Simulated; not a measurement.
# V_Ru+Cu_Ru (hcp Ru host)

All values below come from PBE, PAW (plane waves to 420 eV). Set-up: 48-site cell; 4×4×4 shifted k-points; start: the Ru site; Ru 2.66 Å away; no Hubbard U; not converged in cell size; the relaxation kept the symmetry of the starting site; relaxed from one start, so a lower configuration may exist; flagged in the runs: a host that isn't quite at rest in this cell.

Neighbours after relaxation, in Å: of the emptied site: Cu 2.63, Ru 2.63, Ru 2.63, Ru 2.64, Ru 2.64, Ru 2.64, Ru 2.70, Ru 2.70 (the shell may go on); of the Cu atom: Ru 2.64, Ru 2.64, Ru 2.68, Ru 2.68, Ru 2.68, Ru 2.70, Ru 2.70, Ru 2.73 (the shell may go on).

Formation energies E_f are those of the neutral cell. Chemical conditions: host crystal and elements as references (Δμ(Ru) = 0.00 eV, Δμ(Cu) = 0.00 eV; Cu taken from its element, since no compound that bounds it was computed at this level; only phases computed here count, gases as isolated molecules at 0 K). Reference phases: Cu: fcc Cu, Ru: hcp Ru.

| charge | moment (μB) | largest move off a lattice site (Å) | E_f, host crystal and elements as references (eV) |
|---|---|---|---|
| 0 | not spin-polarised | 0.04 | 3.40 |

Flagged in the runs: a host that isn't quite at rest in this cell.

All states together cost around 40 core-minutes (rough).
